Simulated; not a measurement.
# Smallest direct gap on the k points sampled of RuIn3 (P4₂/mnm, No. 136; start mp-672326) at several levels of theory

No measured value is used here.

```csv
level (code),value (eV)
LDA,0.58
PBEsol+SOC,0.61
r²SCAN+SOC,(withheld)
```

Q: What belongs in the gaps?

A: 
- r²SCAN+SOC, value (eV): 0.78

Computed values are for a static lattice. Levels without +SOC have no spin–orbit coupling; where heavier elements are present it shifts gaps, mostly down, and can invert bands.  Values are at the PBEsol cell. Cutoffs differ between the levels. The program's density-functional and Hartree–Fock values are scalar-relativistic unless marked +SOC, with PAW data made under PBE.

A start named mp-… is a Materials Project structure, which can be a computed phase never made.
